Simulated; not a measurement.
A structure of monoclinic HfO2 with Ba and one O vacancy, 48 sites off equilibrium:

```yaml
crystal:
  lattice:
    - [10.32305, 0.00000, 0.00000]
    - [0.00000, 10.42402, 0.00000]
    - [-0.89830, 0.00000, 5.27654]
  atoms:
    - { symbol: Ba, position: [0.13923, 0.26934, 0.76360] }
    - { symbol: Hf, position: [0.13720, 0.73381, 0.71073] }
    - { symbol: Hf, position: [0.64805, 0.22690, 0.70971] }
    - { symbol: Hf, position: [0.63866, 0.73852, 0.70412] }
    - { symbol: Hf, position: [0.37641, 0.25203, 0.32249] }
    - { symbol: Hf, position: [0.36209, 0.77455, 0.29587] }
    - { symbol: Hf, position: [0.86515, 0.26732, 0.27936] }
    - { symbol: Hf, position: [0.85778, 0.77179, 0.29767] }
    - { symbol: Hf, position: [0.38127, 0.49261, 0.76369] }
    - { symbol: Hf, position: [0.36040, 0.98349, 0.80058] }
    - { symbol: Hf, position: [0.85272, 0.48762, 0.80061] }
    - { symbol: Hf, position: [0.86950, 0.97923, 0.80022] }
    - { symbol: Hf, position: [0.13663, 0.02165, 0.21595] }
    - { symbol: Hf, position: [0.13312, 0.53623, 0.20925] }
    - { symbol: Hf, position: [0.64076, 0.01783, 0.19992] }
    - { symbol: Hf, position: [0.63086, 0.51721, 0.21497] }
    - { symbol: O, position: [0.04209, 0.06026, 0.85063] }
    - { symbol: O, position: [0.03648, 0.58030, 0.83952] }
    - { symbol: O, position: [0.53636, 0.08472, 0.84924] }
    - { symbol: O, position: [0.54083, 0.58911, 0.84352] }
    - { symbol: O, position: [0.44190, 0.40934, 0.11633] }
    - { symbol: O, position: [0.47144, 0.90929, 0.15269] }
    - { symbol: O, position: [0.97705, 0.40867, 0.13334] }
    - { symbol: O, position: [0.96358, 0.91058, 0.16835] }
    - { symbol: O, position: [0.46982, 0.33105, 0.65896] }
    - { symbol: O, position: [0.46509, 0.83695, 0.64998] }
    - { symbol: O, position: [0.92168, 0.35031, 0.61520] }
    - { symbol: O, position: [0.95924, 0.82449, 0.66379] }
    - { symbol: O, position: [0.03125, 0.16697, 0.31572] }
    - { symbol: O, position: [0.02987, 0.66584, 0.35228] }
    - { symbol: O, position: [0.54749, 0.16001, 0.35607] }
    - { symbol: O, position: [0.52568, 0.65615, 0.35234] }
    - { symbol: O, position: [0.22847, 0.86436, 0.98541] }
    - { symbol: O, position: [0.72565, 0.37158, 0.98436] }
    - { symbol: O, position: [0.72570, 0.86957, 0.97765] }
    - { symbol: O, position: [0.29127, 0.11768, 0.05558] }
    - { symbol: O, position: [0.27502, 0.61862, 0.01552] }
    - { symbol: O, position: [0.77546, 0.12482, 0.01539] }
    - { symbol: O, position: [0.77158, 0.62759, 0.03957] }
    - { symbol: O, position: [0.28721, 0.11645, 0.52769] }
    - { symbol: O, position: [0.27290, 0.63117, 0.52190] }
    - { symbol: O, position: [0.78318, 0.12049, 0.52186] }
    - { symbol: O, position: [0.76900, 0.62295, 0.52828] }
    - { symbol: O, position: [0.24259, 0.39327, 0.41293] }
    - { symbol: O, position: [0.22257, 0.87704, 0.48389] }
    - { symbol: O, position: [0.69307, 0.38149, 0.47104] }
    - { symbol: O, position: [0.72209, 0.87733, 0.47555] }
```

All values below come from PBE (plane waves to 420 eV, PAW). Spin–orbit coupling is left out. Its k-point mesh 2×2×4, Fermi–Dirac width 0.01 eV.

Task: What forces act on the atoms (eV/Å, in the order given), and what is the pressure?

Result: 
| atom | Fx | Fy | Fz |
|---|---|---|---|
| Ba1 | -0.181 | -0.214 | -0.268 |
| Hf2 | 0.253 | -0.143 | 0.144 |
| Hf3 | 0.042 | -0.006 | 0.109 |
| Hf4 | 0.163 | 0.017 | 0.060 |
| Hf5 | -0.048 | 0.222 | -0.017 |
| Hf6 | -0.004 | -0.173 | -0.149 |
| Hf7 | -0.126 | 0.205 | 0.023 |
| Hf8 | -0.088 | -0.235 | -0.129 |
| Hf9 | -0.088 | -0.104 | -0.114 |
| Hf10 | -0.064 | -0.079 | -0.239 |
| Hf11 | -0.032 | 0.087 | -0.112 |
| Hf12 | -0.062 | -0.058 | -0.279 |
| Hf13 | 0.131 | -0.138 | 0.394 |
| Hf14 | -0.114 | -0.157 | 0.184 |
| Hf15 | 0.056 | -0.095 | 0.213 |
| Hf16 | 0.061 | -0.021 | 0.146 |
| O17 | 0.183 | 0.361 | -0.193 |
| O18 | -0.030 | -0.139 | 0.070 |
| O19 | -0.074 | 0.024 | -0.033 |
| O20 | -0.186 | -0.237 | -0.053 |
| O21 | -0.161 | -0.078 | -0.161 |
| O22 | 0.212 | 0.092 | 0.008 |
| O23 | 0.044 | 0.082 | -0.091 |
| O24 | 0.176 | 0.277 | 0.037 |
| O25 | 0.067 | 0.005 | 0.154 |
| O26 | 0.145 | 0.011 | 0.014 |
| O27 | 0.860 | -0.403 | 0.256 |
| O28 | 0.037 | -0.027 | 0.028 |
| O29 | -0.047 | 0.227 | 0.205 |
| O30 | -0.082 | 0.085 | -0.031 |
| O31 | -0.195 | 0.046 | -0.014 |
| O32 | -0.117 | 0.186 | 0.013 |
| O33 | -0.149 | 0.009 | 0.079 |
| O34 | -0.045 | -0.075 | 0.049 |
| O35 | -0.112 | 0.031 | 0.060 |
| O36 | -0.052 | 0.268 | -0.065 |
| O37 | 0.032 | -0.035 | -0.179 |
| O38 | 0.181 | 0.078 | -0.023 |
| O39 | -0.024 | 0.096 | -0.052 |
| O40 | -0.166 | 0.105 | 0.007 |
| O41 | 0.012 | -0.041 | 0.054 |
| O42 | 0.142 | -0.135 | -0.098 |
| O43 | 0.067 | -0.001 | -0.060 |
| O44 | -0.137 | -0.056 | -0.005 |
| O45 | -0.179 | 0.159 | 0.018 |
| O46 | -0.199 | -0.105 | 0.018 |
| O47 | -0.100 | 0.083 | 0.023 |

Pressure: 5.79 GPa.
